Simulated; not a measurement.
Starting geometry of a relaxation of a model of amorphous Si₂₄O₄₇Cl₂, as a machine-learned potential (CHGNet) left it. It is a model cell: composition and starting density were chosen by hand, and all elements were melted together.

```
CELL_PARAMETERS angstrom
     10.40744     0.00000     0.00000
      0.00000    10.40744     0.00000
      0.00000     0.00000    10.40744
ATOMIC_POSITIONS crystal
  Si 0.34304 0.84585 0.29852
  Si 0.71065 0.28851 0.46678
  Si 0.18578 0.85145 0.78625
  Si 0.81241 0.66364 0.10825
  Si 0.27070 0.10716 0.64078
  Si 0.28387 0.74153 0.04113
  Si 0.63358 0.31027 0.96128
  Si 0.32023 0.13484 0.33405
  Si 0.08842 0.56301 0.16258
  Si 0.93130 0.53303 0.61993
  Si 0.94626 0.94042 0.47075
  Si 0.80472 0.94322 0.20315
  Si 0.52999 0.52812 0.78704
  Si 0.90066 0.95487 0.77269
  Si 0.52664 0.33624 0.23762
  Si 0.76874 0.69920 0.81152
  Si 0.88922 0.15878 0.99807
  Si 0.09563 0.26473 0.16555
  Si 0.13832 0.69246 0.44173
  Si 0.99462 0.21525 0.41810
  Si 0.53260 0.25224 0.69910
  Si 0.26150 0.58995 0.67580
  Si 0.51159 0.63547 0.18823
  Si 0.10740 0.33520 0.64714
  O  0.78566 0.27981 0.99310
  O  0.27537 0.83266 0.91346
  O  0.63094 0.64542 0.75921
  O  0.61901 0.22001 0.56976
  O  0.25254 0.95913 0.69037
  O  0.86444 0.06038 0.11913
  O  0.40438 0.16646 0.69768
  O  0.97829 0.26248 0.27111
  O  0.02650 0.57801 0.51270
  O  0.27091 0.84094 0.15947
  O  0.39035 0.59673 0.76773
  O  0.88002 0.08562 0.85871
  O  0.79790 0.64829 0.95418
  O  0.28046 0.12852 0.48611
  O  0.04025 0.89975 0.81761
  O  0.65952 0.31558 0.32458
  O  0.42399 0.66530 0.05826
  O  0.58515 0.45634 0.91842
  O  0.83327 0.94766 0.35774
  O  0.87704 0.63861 0.71557
  O  0.48547 0.48665 0.23542
  O  0.85907 0.80812 0.14742
  O  0.42248 0.25143 0.31422
  O  0.16224 0.64043 0.04552
  O  0.20835 0.44260 0.69690
  O  0.51875 0.40808 0.68438
  O  0.26262 0.61642 0.52276
  O  0.66875 0.63942 0.16928
  O  0.78344 0.85466 0.80763
  O  0.01877 0.80453 0.47200
  O  0.38785 0.99687 0.30856
  O  0.13909 0.41388 0.15004
  O  0.03454 0.21387 0.02889
  O  0.60022 0.21898 0.83672
  O  0.03568 0.06568 0.43449
  O  0.89122 0.97275 0.61632
  O  0.55357 0.28055 0.09338
  O  0.20622 0.17053 0.22904
  O  0.24164 0.81682 0.41042
  O  0.85004 0.22892 0.47972
  O  0.46365 0.74048 0.29566
  O  0.12869 0.62548 0.29787
  O  0.15178 0.19448 0.70159
  O  0.96442 0.39581 0.68825
  O  0.92975 0.56697 0.14931
  O  0.16891 0.70617 0.72906
  O  0.09247 0.31308 0.49141
  Cl 0.61572 0.95596 0.15732
  Cl 0.75090 0.48930 0.51582
```

All values below come from PBE, scalar-relativistic without spin-orbit coupling (plane waves to 420 eV, PAW). Sampling: the zone centre alone; Fermi-Dirac width 0.02 eV; no spin polarisation. The cell may change its volume and shape.

Cut-offs for bonds: Si-Si 2.60 Å, Si-O 2.00 Å, Si-Cl 2.56 Å, O-O 1.58 Å, O-Cl 2.02 Å, Cl-Cl 2.45 Å. Two cations that share two anions don't count as bonded, nor two that share one unless they lie closer than Si-Si 2.38 Å.

Task: What does the relaxation do?

Result: The energy falls by 9 meV/atom in 15 steps, and the largest force component goes from 0.49 to 0.014 eV/Å. The run converged. The volume changes by -1.3 %, to 1113.1 Å³ (the energy change holds a step of up to some meV/atom where a fresh plane-wave basis is taken at the new cell). Stress components of up to 0.0 GPa stay. Mean coordination at one set of cut-offs (metal atoms count anions alone where O, N, F or Cl are present): Si 4.04 to 4.04, O 2.00 to 2.00.

Task: Which 12 atoms move most, and how (Å, apart from the cell's own change and a common shift)?

Result: 
| atom | dx | dy | dz |
|---|---|---|---|
| O28 | 0.17 | -0.01 | 0.22 |
| O40 | -0.04 | -0.17 | 0.13 |
| O30 | 0.14 | -0.10 | -0.12 |
| O58 | -0.13 | -0.04 | 0.16 |
| Cl72 | 0.01 | 0.14 | -0.13 |
| O64 | 0.10 | 0.09 | 0.09 |
| Si2 | 0.04 | 0.02 | 0.15 |
| Cl73 | -0.12 | 0.09 | -0.01 |
| O37 | -0.13 | 0.06 | 0.02 |
| O45 | 0.03 | -0.02 | 0.13 |
| O31 | 0.07 | -0.07 | -0.09 |
| O36 | -0.02 | 0.06 | -0.10 |
